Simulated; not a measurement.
**A computed series for Lu: response to strain**

Base system: Lu in the hcp (Mg type) structure (space group P6_3/mmc, No. 194; a = 3.506 Å, c = 5.482 Å; relaxed with 0.1 eV smearing). Axes: x lies along a and z along c of the hexagonal cell.

Strains are applied to the cell and any free atomic positions relax.

The values are results of PBE (PAW; 420 eV plane waves; scalar-relativistic without spin-orbit coupling), not measurements.

Notes on the quantities. energy relative to the base: free energy F.

| change | shortest interatomic distance | energy relative to the base |
|---|---|---|
| base | 3.407 Å | 0 meV/atom |
| tensor shear ε_xz = +0.57 % | 3.391 Å | +0.4 meV/atom |
| tensor shear ε_xz = +1.71 % | 3.362 Å | +3.3 meV/atom |
| tensor shear ε_xz = +1.43 % | 3.369 Å | +2.3 meV/atom |
| tensor shear ε_xz = +1.14 % | ___ | ___ |
| tensor shear ε_xz = +0.29 % | 3.399 Å | +0.1 meV/atom |
| tensor shear ε_xz = +0.86 % | 3.383 Å | +0.8 meV/atom |
| tensor shear ε_xz = +2.00 % | 3.354 Å | +4.5 meV/atom |

Question: Some entries are withheld; estimate them.

Answer: 
- tensor shear ε_xz = +1.14 %, shortest interatomic distance: 3.375 Å
- tensor shear ε_xz = +1.14 %, energy relative to the base: +1.5 meV/atom

Whether these cells are dynamically stable was not tested.
